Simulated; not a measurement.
# CO on monolayer 1H MoS2, one in a 3x3 cell, started at the site 'hollow S-S-S'

Host crystal: monolayer 1H MoS2, with a band gap (PBE, scalar-relativistic without spin-orbit coupling).

Method: PBE with D3(BJ) dispersion (plane waves to 420 eV, PAW).

Set-up: 29 atoms; mesh 2x2x1; 0.01 eV smearing; dipole correction on; 1 atoms held, the rest relaxed; held to the part of the start's symmetry that mesh and held atoms allow; no spin, no spin-orbit, no U. At the end no host atom lies within bonding distance. In D3-corrected PBE it is, or lies within 0.03 eV of, the lowest of the starts that converged.

adsorption energy against CO(g): -0.14 eV
change of the step from the bottom to the top vacuum level, against the clean slab: -0.013 eV
energy released by relaxation: 1.12 eV
height of the binding atom over the mean of the host atoms within 0.3 Å of the top one: 5.718 bohr
nearest host atoms of the binding atom: S at 3.42 Å, S at 3.42 Å, S at 4.05 Å
largest move of a host atom: 0.01 Å
note: in the relaxation the adsorbate left its starting site by 0.9 Å
cost: around 19 core-minutes (rough)

A negative adsorption energy means that the adsorbate is more stable on the surface than in its reference.
